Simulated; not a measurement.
**In_Zn in zinc-blende ZnS**

Method: PBE, PAW (plane waves to 420 eV). The supercell holds 64 host sites (2×2×2 repeats of a cell of 8 atoms), with a 2×2×2 shifted k-point sampling for the final energies. Site at the start: the Zn site. Charged cells carry a point-charge image correction with potential alignment at far atoms. Dielectric constants: PBE linear response of the host. Host gap at this level: 2.01 eV. A cell of this size leaves errors of a few tenths of an eV. PBE underestimates the host's gap, which shifts levels and can delocalise carriers. Spin–orbit coupling is left out. Each state is the lowest found from its start.

Formation energies E_f are given with the Fermi level at the valence-band maximum. Chemical conditions: S-rich (Δμ(Zn) = -1.65 eV, Δμ(In) = -1.04 eV, bounded by InS (Pnnm); only phases computed here count, gases as isolated molecules at 0 K). In2S3, the stable indium sulphide under S-rich conditions, wasn't computed. It would lower Δμ(In), so the formation energy below is too low. Reference phases: In: tetragonal indium, Zn: hcp Zn, S: isolated S8 molecule (not solid sulphur).

Charges with a result: +1, 0, −1. Others weren't obtained, and one of them could lie lower, also by skipping a charge.

```csv
charge,moment (μB),largest move off a lattice site (Å),image correction with alignment (eV),"E_f, S-rich (eV)"
+1,not spin-polarised,0.13,0.29,-0.93
0*,1.0,0.26,–,–
−1†,not spin-polarised,0.95,0.07,–
```

* At this level the carrier isn't localised at the defect: at charge 0 electrons occupy the conduction band. Such a state is shallow or no state of the defect, and this cell gives it no level.

† Not settled in this cell, so no level is given: charge −1: level within 0.1 eV of a band edge or past it.

Flagged in the runs: a strain field that reaches the edge of the cell.
